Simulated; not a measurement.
The parent structure is ZrO$_{2}$ (space group P4_2/nmc, No. 137; a = 3.584 Å, c = 5.177 Å).

Modification: a hydrostatic pressure of 22.5 GPa.

Levels (PAW): PBEsol (420 eV, scalar-relativistic without spin-orbit coupling); r2SCAN (500 eV, no SOC); HSE06 (420 eV, spin-orbit coupling left out).

At the geometry relaxed with PBEsol, these levels gave the following band gaps, in shuffled order: (a) 3.85 eV, (b) 5.59 eV, (c) 4.48 eV.

Match each gap to its level.

(a) PBEsol; (b) HSE06; (c) r2SCAN.

Single points use the geometry relaxed with PBEsol. HSE06 was sampled on its mesh, a few special points and the semilocal edge points, so its gap is an upper bound. Load acts through the strain it causes; cell and atoms are relaxed under it. No phonon test of stability was made. No other phases were tried under pressure. This is not the structure that ZrO2 has at room temperature and ambient pressure.
